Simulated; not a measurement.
End structure of a constructed model of the (111) surface of fcc Ni, ferromagnetic, from a spin-polarised start, a pseudomorphic layer of Cr in the host's stacking (bottom of the slab: a bare face, its two planes held):

```
CELL_PARAMETERS angstrom
      2.48857     0.00000     0.00000
     -1.24429     2.15517     0.00000
      0.00000     0.00000    29.00000
ATOMIC_POSITIONS crystal
  Ni 0.33333 0.66667 0.28441
  Ni 0.66667 0.33333 0.35447
  Ni 0.00000 0.00000 0.42445
  Ni 0.33333 0.66667 0.49449
  Ni 0.66667 0.33333 0.56459
  Ni 0.00000 0.00000 0.63622
  Cr 0.33333 0.66667 0.70496
```

Model: 7-atom slab, 12.5 Å thick at the start, 17x17x1 mesh, Fermi-Dirac 0.1 eV, dipole correction, 2 atoms held, the rest relaxed; symmetry of the start imposed; spin-polarised, ending with about 3.1 μB a cell, nearly all on the Ni (the Cr layer, started at 3 μB an atom against the host, lost almost all its moment); orders that need a larger cell were not tried, no spin-orbit, no U. In PBE it is, or lies within 0.01 eV a 1x1 cell of, the lowest of the 2 structures of its composition computed so far; larger cells were not tried.

Give the work function of the top face at the level PBE.

5.44 eV
